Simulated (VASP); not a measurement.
**TaC: energy against strain**

TaC (rock salt, Fm-3m, 10.966 Å³/atom and stress up to 0.03 GPa in the relaxed cell, cube axes along x, y and z) under an equal strain ε along x and y, with z held. PBEsol in VASP (plane waves, PAW), 600 eV, 18×18×18 Γ-centred mesh, Methfessel-Paxton smearing 0.10 eV; ions are relaxed, or left where forces stay under 0.02 eV/Å, within the symmetry of each cell.

Here s stands for strain and y for E less E0.

```
strain (%)  E less E0 (meV/atom)
----------  --------------------
-3.00                          ?
-1.50                      14.59
-1.00                       6.40
-0.50                       1.61
0.00                        0.00
0.50                        1.39
1.00                        5.61
1.50                       12.50
```

**Question.** Using a parabola, estimate the missing y at s = -3.00 from the other rows, showing the fit.

**Answer.** Least squares gives y = -0.007 - 0.5764·s + 6.0214·s². Residuals (row less fit): 0.184, -0.191, -0.177, 0.007, 0.180, 0.172, -0.177; standard error 0.221 (degrees of freedom: 4). Twice the quadratic coefficient over the volume, 2 × 6.0214 meV × 10⁴ × 0.1602 / 10.966 Å³, is the elastic constants 2(C11 + C12) = about 1800 GPa. At the withheld row, y = -0.007 - 0.5764 × (-3.0) + 6.0214 × (-3.0)² = 55.915 meV/atom. The calculation gives 61.39 meV/atom, 5.475 meV/atom above the prediction (8.9 % of the range of y in the table). The row lies outside the fitted rows, so this is an extrapolation. From the scatter of the fitted rows alone, a prediction at this place has a standard error of 0.843 meV/atom, so the miss is 6.5 times that.

A polynomial of degree 3 through the 12 other runs of the series gives 61.06 there, so most of the miss is curvature that the fit leaves out. In a metal these values are sensitive to mesh and smearing; energies are taken to zero smearing, stresses follow the free energy. For TaC: the electron count is odd and the run is not spin-polarised, which forces a metal. Rows are the converged runs of the series near zero and its far end, less any whose ions stayed unrelaxed beside relaxed ones; series whose fitted rows scatter by over a few per cent of the range, as at a crossing or softening among them, aren't shown in this form. Most that stay on the fit to the last digits aren't either.
